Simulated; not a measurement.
CsCl: thickness series

The reference is CsCl in the CsCl type structure (space group Pm-3m, No. 221; a = 4.205 Å). Axes: x, y, z lie along the cube axes.

Free-standing slabs (2 atom(s) a layer) normal to [110] with 15 Å of vacuum; in-plane cell held at bulk.

The values are results of PBE (PAW; 420 eV plane waves; spin-orbit coupling left out), not measurements.

Notes on the quantities. excess energy per area of both faces: slab less bulk energy over the cell's area: twice a surface energy; layer's space group: with vacuum.

```csv
case,excess energy per area of both faces,band gap,layer's space group,shortest interatomic distance
base,–,5.01 eV,–,3.642 Å
1 layer,–,3.48 eV,Pmmm (No. 47),3.642 Å
2 layers,0.27 J/m²,4.29 eV,Pmma (No. 51),3.523 Å
3 layers,0.28 J/m²,4.21 eV,Pmmm (No. 47),3.590 Å
4 layers,0.28 J/m²,4.30 eV,Pmma (No. 51),3.574 Å
5 layers,0.28 J/m²,4.31 eV,Pmmm (No. 47),3.580 Å
6 layers,0.28 J/m²,4.34 eV,Pmma (No. 51),3.577 Å
7 layers,0.28 J/m²,4.35 eV,Pmmm (No. 47),3.578 Å
```

The excess energy carries the mismatch between the slab's and the bulk's meshes. No phonon test of stability was made.
